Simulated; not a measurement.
```yaml
crystal:
  lattice:
    - [4.17276, 0.00000, 0.00000]
    - [0.00000, 4.17276, 0.00000]
    - [0.00000, 0.00000, 33.51092]
  atoms:
    - { symbol: Al, position: [0.00000, 0.00000, 0.00033] }
    - { symbol: As, position: [0.50000, 0.00000, 0.04179] }
    - { symbol: Al, position: [0.50000, 0.50000, 0.08327] }
    - { symbol: As, position: [0.00000, 0.50000, 0.12476] }
    - { symbol: Al, position: [0.00000, 0.00000, 0.16623] }
    - { symbol: As, position: [0.50000, 0.00000, 0.20770] }
    - { symbol: Al, position: [0.50000, 0.50000, 0.24918] }
    - { symbol: As, position: [0.00000, 0.50000, 0.29065] }
    - { symbol: Al, position: [0.00000, 0.00000, 0.33213] }
    - { symbol: As, position: [0.50000, 0.00000, 0.37361] }
    - { symbol: Al, position: [0.50000, 0.50000, 0.41508] }
    - { symbol: As, position: [0.00000, 0.50000, 0.45637] }
    - { symbol: Ga, position: [0.00000, 0.00000, 0.49842] }
    - { symbol: As, position: [0.50000, 0.00000, 0.54028] }
    - { symbol: Ga, position: [0.50000, 0.50000, 0.58212] }
    - { symbol: As, position: [0.00000, 0.50000, 0.62397] }
    - { symbol: Ga, position: [0.00000, 0.00000, 0.66584] }
    - { symbol: As, position: [0.50000, 0.00000, 0.70770] }
    - { symbol: Ga, position: [0.50000, 0.50000, 0.74957] }
    - { symbol: As, position: [0.00000, 0.50000, 0.79143] }
    - { symbol: Ga, position: [0.00000, 0.00000, 0.83329] }
    - { symbol: As, position: [0.50000, 0.00000, 0.87513] }
    - { symbol: Ga, position: [0.50000, 0.50000, 0.91699] }
    - { symbol: As, position: [0.00000, 0.50000, 0.95904] }
```

Calculation: PBE (plane waves to 420 eV, PAW). Scalar-relativistic, without spin–orbit coupling; PBE gaps are too small against experiment. Its k-point mesh 8×8×1, Fermi–Dirac width 0.01 eV.

This cell holds two materials in layers. Name them, and give its gap.

A (001) superlattice of 6 double layers of AlAs and 6 of GaAs (both in the zinc blende type), in-plane lattice that of AlAs strained by +3 %; the cell holds Al6As12Ga6.
* **strain of bulk AlAs held on this lattice, in plane and along the normal**: +3.01 %, then -2.94 %
* **strain of bulk GaAs held on this lattice, in plane and along the normal**: +2.71 %, then -2.29 %
* **PBE gap of the superlattice over the mesh and listed points off it**: 0.46 eV
